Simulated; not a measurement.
AlN: response to strain

The reference is AlN in the wurtzite structure (space group P6_3mc, No. 186; a = 3.130 Å, c = 5.018 Å). Axes: x lies along a and z along c of the hexagonal cell.

Strains are applied to the cell and any free atomic positions relax; under biaxial strain the out-of-plane vector relaxes too.

Computed with PBE (PAW, scalar-relativistic without spin-orbit coupling).

Candidates:
(a) biaxial strain −2.24 %, plane normal [001], relaxed out of plane
(b) biaxial strain +3.07 %, plane normal [001], relaxed out of plane
(c) biaxial strain +0.66 %, plane normal [001], relaxed out of plane

Notes on the quantities. in-plane stress: mean in-plane stress (compression positive).

### Question
Order them by in-plane stress, lowest first.

### Answer
(b) biaxial strain +3.07 %, plane normal [001], relaxed out of plane (-12.0 GPa), (c) biaxial strain +0.66 %, plane normal [001], relaxed out of plane (-2.9 GPa), (a) biaxial strain −2.24 %, plane normal [001], relaxed out of plane (+10.9 GPa)

Whether these cells are dynamically stable was not tested.
